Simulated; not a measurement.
# Do energy and pressure agree? Two volumes of TiSi₂ (C2, 6 atoms in the cell)

```
TiSi2
1.0
    0.00000     4.12987     4.27569
    2.39668     0.00000     4.27569
    2.39668     4.12987     0.00000
Ti Si
2 4
Direct
  0.50585   0.50585   0.49415
  0.75000   0.75000   0.75000
  0.83743   0.16257   0.83743
  0.16257   0.83743   0.16257
  0.41257   0.08743   0.41257
  0.08743   0.41257   0.08743
```

Computed with PBE (plane waves, PAW).

Settings: basis.ecutwfc = 1010 eV; kpoints.mp_grid.grid = 5 5 5; hamiltonian.xc = pbe; hamiltonian.pseudopotentials = {kind: paw} (the program's default PAW files); scf.occupations.method = gaussian; scf.occupations.width = 0.1 eV. This cutoff ends a ladder whose last two steps agree within 1 meV/atom.

The second cell is the first with its lattice scaled by 0.98, at the same fractional positions.

The starting cell comes from a database of computed structures (which also holds hypothetical and non-ambient phases and stackings), without a prior relaxation at this level. Its lattice was rescaled by up to half a per cent. One atom was moved a little off its site on purpose. Spin polarisation is off. The program's pressure includes its estimate of the finite-basis (Pulay) stress.

| cell | volume (Å³/atom) | pressure (GPa) | F less the first cell's (meV/atom) |
|---|---|---|---|
| first | 14.1069 | 0.82 | 0.00 |
| second | 13.2773 | 10.95 | ? |

Q: Estimate the energy of the second cell from the pressures, and the bulk modulus between the two volumes.

A: With P = −dF/dV, the trapezoid gives ΔF ≈ −(P₁ + P₂)/2 · ΔV = −(5.885 GPa) · (-0.8296 Å³) = 30.47 meV/atom (1 eV/Å³ = 160.22 GPa). The modulus at fixed fractional positions is B = −ΔP/Δln V = 167 GPa, a mean over the interval; zero pressure lies outside it, so this is not the modulus at equilibrium. P(V) is curved, so the trapezoid lies high by about |ΔV|³·B·(1 + B′)/(12·V̄²) = 1.32 meV/atom for an assumed B′ = 4, which leaves 29.15 meV/atom. The runs gave 29.11 meV/atom, a miss of 0.04 meV/atom. Cases were kept where this miss is small, so the page shows the method and is no test of it.

Left out of this page: 15 runs of the series outside the window shown, repeating another row's setting, or not comparable.

Keys are those of the program.
